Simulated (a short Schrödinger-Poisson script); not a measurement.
**MOS inversion layer, ZrO2 on p-type Si(100)**

Structure: MOS inversion layer, ZrO2 on p-type Si(100), at 300 K.

| layer | material | thickness (nm) | Na (cm⁻³) |
|---|---|---|---|
| 1 | ZrO2 | 9.2 | - |
| 2 | Si | 300 | 2e18 |

The device is made up for the run: typed textbook-type constants, with dimensions and the other settings drawn at random. ZrO2: permittivity 25, conduction-band edge (eV) 1.45, gap (eV) 5.7, electron mass (mₑ) 0.3. Si: permittivity 11.7, conduction-band edge (eV) 0, gap (eV) 1.124, Nv at 300 K (cm⁻³) 3.1e19.

Channel valleys (confinement mass, in-plane density-of-states mass, number): Δ2 0.916, 0.19, 2; Δ4 0.19, 0.417, 4. At the gate the conduction-band edge of layer 1 lies 1.52 eV − eVg above the Fermi level of the channel; the field vanishes at the back. Gaps are held at their typed values at every temperature. Mesh 0.03 nm at interfaces.

From a short Schrödinger-Poisson script (our own, NumPy): 1D Poisson equation in equilibrium, electrons quantum, Hartree (BenDaniel-Duke, 12 states a valley, the channel's in-plane mass for all, wave functions ending at the dielectric), parabolic valleys, classical holes, full ionisation, no traps, pinning or gate leakage.

```tsv
Vg (V)	electrons (cm⁻²)	C (μF/cm²)	Δ2 E0 (meV)	Δ2 E1 (meV)	Δ4 E0 (meV)	Δ4 E1 (meV)
0.15	4.51e6	0.382	358.6	455.3	447.8	602.2
0.2	2.08e7	0.374	318.9	417.5	409.8	567.6
0.25	9.65e7	0.367	279.0	379.4	371.6	532.7
0.3	4.52e8	0.361	238.9	341.0	333.1	497.4
0.35	2.13e9	0.361	198.6	302.5	294.4	461.8
0.4	9.97e9	0.386	158.5	264.1	255.9	426.3
0.45	4.38e10	0.504	120.0	227.2	218.9	392.1
0.5	1.57e11	0.799	86.5	195.4	187.0	362.6
0.55	4.01e11	1.14	61.5	172.0	163.7	341.1
0.6	7.59e11	1.39	43.9	156.0	147.8	326.7
0.65	1.19e12	1.53	31.0	144.7	136.7	316.6
0.7	1.66e12	1.62	20.8	136.2	128.3	309.2
0.75	2.17e12	1.69	12.4	129.4	121.7	303.4
0.8	2.69e12	1.73	5.2	123.8	116.2	298.7
0.85	3.22e12	1.76	-1.2	118.9	111.6	294.8
0.9	3.77e12	1.79	-7.0	114.7	107.5	291.3
0.95	4.33e12	1.81	-12.4	110.9	103.9	288.3
1	4.89e12	1.83	-17.4	107.4	100.6	285.6
1.05	5.45e12	1.84	-22.2	104.2	97.6	283.2
1.1	6.03e12	1.85	-26.7	101.2	94.7	280.9
```

Gate voltages with under 1e6 electrons/cm² are left out.

Subbands count from the Fermi level.
